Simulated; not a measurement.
**Step by step: formation energy of B6Se (R-3m) from the elements**

We look at the formation energy of B6Se (R-3m) from the elements. Reaction: Se (P3₁21) + 6 B (R-3m) → B6Se (R-3m). Negative: the products are lower in energy. The value is per atom of the solid.

B6Se (R-3m), 14 atoms in the cell; this is a structure built by hand that this text hasn't matched to a measured one. Conventional cell: a = b = 6.0797 Å, c = 12.2692 Å, α = β = 90.00°, γ = 120.00°.

The program with PAW potentials; structures come from PBE+D3(BJ) relaxations, nuclei static, no net charge. The program runs with its default PAW set. Other levels take these structures. The lattices are those relaxed with PBE+D3(BJ), so at other levels the solids can be strained. The PAW files were made for PBE and serve at the other functionals too. Space groups of crystals are read within 0.01 Å.

Total energies of the cells in eV, at zero smearing width. They compare only within one column; the weights balance every element.

```json
[
 {"cell": "B6Se (R-3m)", "atoms": "14", "weight": "+3/2", "r2SCAN+D4": "-12837.70330"},
 {"cell": "Se (P3₁21)", "atoms": "3", "weight": "−1", "r2SCAN+D4": "-16434.67718"},
 {"cell": "B (R-3m)", "atoms": "12", "weight": "−3/2", "r2SCAN+D4": "-1879.72173"}
]
```

r2SCAN+D4: 3/2 × (-12837.70330) − (-16434.67718) − 3/2 × (-1879.72173) = -2.295 eV; dividing by 21 atoms gives -0.11 eV/atom.

What follows from the r2SCAN+D4 value: A formula unit of B6Se has 7 atoms, so it forms with -0.1093 × 7 = -0.765 eV, or -73.8 kJ/mol at 96.485 kJ/mol per eV.
